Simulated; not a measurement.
W on the (0001) surface of wurtzite GaN (2x2 Ga adatom at T4; a constructed slab, bottom: 3 H on 4 bottom sites), one in a cell of 36 Å², energies for each. Energies are against an atom of bcc W, without zero-point or thermal terms; each row is named by its start (#2, #3: further inequivalent places of a kind).

Host crystal: wurtzite GaN, with a band gap (PBE, scalar-relativistic without spin-orbit coupling).

Level of theory: PBE (plane waves to 420 eV, PAW).

Slab: 45 atoms, 13.9 Å thick at the start with caps and adatoms under the adsorbate (thin: gaps and levels are the slab's own); k 4x4x1, smearing 0.01 eV, dipole-corrected; 23 atoms held, the rest relaxed; each run with such symmetry as its start has; spin-polarised, no spin-orbit, no U, no dispersion correction.

A negative adsorption energy means that the adsorbate is more stable on the surface than in its reference. Starts that drift may end in the same place. Heights count from the host atoms within 0.3 Å of the top one. The Ga adatom counts as host and starts as the top atom, so a negative height or an end "below the top plane" needn't mean that W lies under the surface Ga layer. Moments of ungapped slabs depend on the mesh.

```csv
starting site,E_ads (eV),height (Å),nearest host atom (Å),bonded to,change of the vacuum step (eV),lateral drift (Å),moment (μB)
top Ga (the adsorbate ended below the top plane of the host),4.87,-0.45,Ga 2.65,4 Ga,-0.41,3.5,3.5
over Ga at depth 1.7 Å (the adsorbate broke or entered a bond of the host),4.87,-0.44,Ga 2.64,4 Ga,-0.41,1.6,3.5
over Ga at depth 1.7 Å #2 (the adsorbate broke or entered a bond of the host),4.36,0.06,Ga 2.51,4 Ga,-0.91,2.5,2.0
hollow Ga-Ga-Ga,(withheld),-0.31,Ga 2.71,3 Ga,(withheld),0.0,4.0
hollow Ga-Ga-Ga over Ga at depth 2.1 Å,4.48,-0.19,Ga 2.59,5 Ga,-0.34,1.8,2.5
```

What belongs in the gaps?


- hollow Ga-Ga-Ga, E_ads (eV): 5.05
- hollow Ga-Ga-Ga, change of the vacuum step (eV): -0.52
